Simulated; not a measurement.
The reference is CdI2 in the CdI2 type structure (space group P-3m1, No. 164; layered, stacked along the Cartesian z axis).

```xyz
3
Lattice="4.1527 0.0000 0.0000 -2.0764 3.5963 0.0000 0.0000 0.0000 6.5508" Properties=species:S:1:pos:R:3 pbc="T T T"
Cd     0.0000     0.0000     0.0000
I      2.0764     1.1988     1.7110
I      0.0000     2.3976     4.8398
```

Cartesian axes are those of the cell as printed.

The values are results of PBEsol-D3(BJ) (PAW, no SOC), not measurements.

Before the change:

| Quantity | Result |
|---|---|
| Band gap | 2.17 eV |
| Gap character | indirect, K–Γ (77 % along) → k = (0, 0.444, -0.400) in the run's primitive reciprocal basis |

The change: uniaxial strain ε_zz = +0.50 %, all other strain components held at zero; the atoms relax in the strained cell.

Task: What happens to the band gap?

Result: The band gap goes up by about 0.01 eV (2.17 eV → 2.19 eV). Both gaps are taken between sampled k-points (a 9×9×5 mesh and a band path), and the highest valence level falls on a different sampled point after the strain, so the size of so small a change is rough.

Task: How does this affect the stress?

Result: The stress (xx, yy, zz, yz, xz, xy; compression positive) comes out as (-0.07, -0.07, -0.16, 0.00, 0.00, 0.00) GPa.

With I present, leaving out spin-orbit coupling can change the band edges. Whether these cells are dynamically stable was not tested.
